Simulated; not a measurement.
# How the elastic constant C44 of cubic perovskite SrVO3 moves with the method

No measured value is used here.

```json
[
 {"level (code)": "LDA", "value (GPa)": "127", "cell (Å³/atom)": "10.74"},
 {"level (code)": "PBE", "value (GPa)": "115", "cell (Å³/atom)": "11.48"},
 {"level (code)": "PBE+U (ortho-atomic projectors)", "value (GPa)": "[?]", "cell (Å³/atom)": "11.54"},
 {"level (code)": "r²SCAN", "value (GPa)": "129", "cell (Å³/atom)": "11.22"}
]
```

Question: Fill in the missing entries.

Answer: 
- PBE+U (ortho-atomic projectors), value (GPa): 108

The crystal itself was run without spin with LDA, PBE, PBE+U (ortho-atomic projectors), r²SCAN; a magnetic state was not tried in these runs. PBE+U (ortho-atomic projectors): the run warned that the count of filled bands differs between k points. PBE+U (ortho-atomic projectors) takes U_eff V 3.25 eV. Each level is taken at its own relaxed cell. Cutoffs differ between the levels. The program's density-functional and Hartree–Fock values are scalar-relativistic unless marked +SOC, with PAW data made under PBE.
